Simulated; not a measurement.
```xyz
27
Lattice="3.8668 0.0004 0.0925 -0.0001 3.8679 -0.0132 -0.8615 -0.1030 31.4316" Properties=species:S:1:pos:R:3 pbc="T T T"
Si     0.0438     0.5578     1.9323
Si     2.0137     0.5517     0.4618
Si     1.9100     2.5014     4.6998
Si     0.0092     2.4963     3.3012
Si    -0.0916     0.5772     7.3920
Si     1.8748     0.5721     6.0733
Si     1.7728     2.5163    10.1626
Si    -0.1272     2.5158     8.7525
Si    -0.2300     0.6288    12.8578
Si     1.7368     0.5871    11.5316
Si     1.6265     2.2292    15.6445
Si    -0.2696     2.5729    14.1760
Pb    -0.3873     0.0455    17.8824
Ti     3.3666     2.3568    21.4598
O      3.4154     2.3594    19.7421
O      1.6488     0.5742    15.5564
O      1.5737     2.5067    17.2944
Pb     1.3800     0.4245    23.4906
Ti     3.2342     2.3628    26.3253
O      3.2764     2.3564    24.6134
O      3.3469     0.4165    22.0256
O      1.4146     2.3504    21.9886
Pb     1.2496     0.4364    28.3689
Ti     3.0989     2.3805    31.2966
O      3.1534     2.3738    29.5926
O      3.2193     0.4320    26.9022
O      1.2863     2.3659    26.8488
```

The first 12 atoms are the substrate (Si), the rest the film (PbTiO3-t).

Methods: PBE (plane waves to 420 eV, PAW); HSE06 (plane waves to 420 eV, PAW). Geometries and values that name no level are of the first. No spin–orbit coupling. Its k-point mesh 6×6×1, Fermi–Dirac width 0.05 eV. HSE06 ran on meshes of its own (6×6×6, 4×4×3); its edges and gaps are taken over the mesh and over extra points off it, mostly where PBE has its edges.

### Question
Describe the bonding at the interfaces and give the band alignment.

### Answer
A periodic stack without vacuum, tetragonal PbTiO3 (0 0 1) on silicon (0 0 1) (film strained to the substrate, faces as cut): substrate slab Si12, film Pb3Ti3O9, surface cells [[1, 0], [1, 1]] and [[0, 1], [-1, 0]], film strained by +0.8 and +0.8 %, faces Si/Si and O/Ti as cut (like faces can put a slab off its formula).
| Property | Result |
|---|---|
| interface area | 15.0 Å² |
| period | 31.44 Å |
| gaps between the outermost planes at the two interfaces | -0.09 and 0.64 Å |
| Si–Ti contacts across the interfaces within 1.22 times the sum of covalent radii | 6, mean 2.84 Å |
| O–Si contacts across the interfaces within 1.22 times the sum of covalent radii | 2, mean 1.67 Å |
| two interfaces | unlike, so that offsets are their mean |
| Fermi level over the substrate's valence edge (PBE) | +0.25 eV |
| valence offset, film less substrate (PBE, at the middle of a substrate layer that carries a field) | -0.51 eV |
| conduction offset (PBE, at the middle of a substrate layer that carries a field) | +0.84 eV |
| valence offset, film less substrate (HSE06 edges on the PBE line-up, at the middle of a substrate layer that carries a field) | -0.82 eV |
| conduction offset (HSE06 edges on the PBE line-up, at the middle of a substrate layer that carries a field) | +1.24 eV |
| spin-polarised check at this geometry | keeps a moment, energy 0.00 eV |
| slope of the mean potential energy in the substrate | +10.3 MV/cm × e |

The offsets are rough. The field tilts the silicon's bands strongly, so that the alignment at either interface differs from that at the middle of the layer. The film is only three cells thick, and its cells are longer along the normal than those of the strained bulk PbTiO3 that gives its band edges. PBE also overestimates the tetragonal stretch of PbTiO3.
